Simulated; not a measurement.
How the band gap of CsSnBr3 (Pm-3m, No. 221; start mp-27214) moves with the method

No measured value is used here.

```tsv
level (code)	value (eV)	cell (Å³/atom)
LDA	0.00	36.31
PBE	0.64	40.92
PBEsol	0.21	38.26
PBE-D3(BJ)	0.43	39.29
PBE-D4	0.44	39.35
```

Computed values are for a static lattice. Spin–orbit coupling is included only where a level's name says +SOC; with heavier elements it mostly lowers gaps and can invert bands. A gap of zero means that the bands touch or overlap; how far they overlap is not shown.  LDA, PBE, PBEsol, PBE-D3(BJ), PBE-D4: the gap is read on the k mesh or supercell of the run alone and can be too large. LDA, PBE, PBEsol, PBE-D3(BJ), PBE-D4: the relaxation could not lower the start's symmetry, so the cell can be a saddle point above a distorted one. Each level is taken at its own relaxed cell. The PBE-D4 run warned that an interatomic distance lies near a switch of the dispersion term, which can move its cell and with it the gap. The program's density-functional and Hartree–Fock values are scalar-relativistic unless marked +SOC, with PAW data made under PBE.

A start named mp-… is a Materials Project structure, which can be a computed phase never made.

The program is a quantum-chemistry and plane-wave code.
